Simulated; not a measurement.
Band offset of SrTiO3/PbTiO3 (001) on SrTiO3 by the potential line-up, from a (001) superlattice of 6 unit cells of SrTiO3 and 4 of PbTiO3 (both in the cubic perovskite type), in-plane lattice that of SrTiO3; the cell holds Sr6O30Ti10Pb4 (PbTiO3 held in this type, which need not be the stable form; untilted and non-polar, as the cell's symmetry holds it, where a distortion can lie lower). Offsets are the edge of PbTiO3 less that of SrTiO3.

Values marked by level come from PBE (plane waves to 420 eV, PAW); HSE06 (plane waves to 420 eV, PAW). Geometries and values that name no level are of the first. Spin–orbit coupling is left out; the runs are not spin-polarised; with elements this heavy it can move edges by tenths of an eV. Its k-point mesh 6×6×1, Fermi–Dirac width 0.01 eV. HSE06 ran on meshes of its own (5×5×5); its edges and gaps are taken over the mesh and over extra points off it, mostly where PBE has its edges.

| quantity (eV) | SrTiO3 | PbTiO3 |
|---|---|---|
| valence edge over the bulk's mean potential (HSE06) | 4.827 | 4.478 |
| conduction edge over the same (HSE06) | 8.103 | 7.194 |

In the superlattice the mean electrostatic potential energy in PbTiO3 lies +0.949 eV against that in SrTiO3 (PBE).

Q: Work out the offsets.

A: Valence: 4.478 − (4.827) + (+0.949) = +0.60 eV. Conduction: 7.194 − (8.103) + (+0.949) = +0.04 eV.
